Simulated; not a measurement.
# Cd, pressure series

Take Cd in the hcp (Mg type) structure (space group P6_3/mmc, No. 194; a = 3.016 Å, c = 5.819 Å) as the base.

Cell and atoms are relaxed at each pressure.

All numbers come from DFT with PBE, PAW potentials and a 420 eV plane-wave cutoff, no spin-orbit coupling.

```json
[
 {"pressure (GPa)": "-2", "volume per atom (Å³/atom)": "24.431"},
 {"pressure (GPa)": "-1", "volume per atom (Å³/atom)": "23.582"},
 {"pressure (GPa)": "0", "volume per atom (Å³/atom)": "22.921"},
 {"pressure (GPa)": "0.9", "volume per atom (Å³/atom)": "?"},
 {"pressure (GPa)": "2.1", "volume per atom (Å³/atom)": "21.790"},
 {"pressure (GPa)": "9", "volume per atom (Å³/atom)": "19.749"},
 {"pressure (GPa)": "15", "volume per atom (Å³/atom)": "18.569"},
 {"pressure (GPa)": "22.5", "volume per atom (Å³/atom)": "17.551"},
 {"pressure (GPa)": "30", "volume per atom (Å³/atom)": "16.800"}
]
```

### Question
Fit the third-order Birch–Murnaghan form P(V) = (3B₀/2)[(V₀/V)^(7/3) − (V₀/V)^(5/3)]·[1 + (3/4)(B₀′ − 4)((V₀/V)^(2/3) − 1)] (squares taken in P) to the rows shown and predict the withheld row.

### Answer
Least squares on the printed values gives V₀ = 22.908 Å³/atom, B₀ = 38.0 GPa, B₀′ = 6.1; this predicts 22.406 Å³/atom, and the run gives 22.408 Å³/atom, 0.002 higher.

Load acts through the strain it causes; cell and atoms are relaxed under it. No phonon test of stability was made. No other phases were tried under pressure.
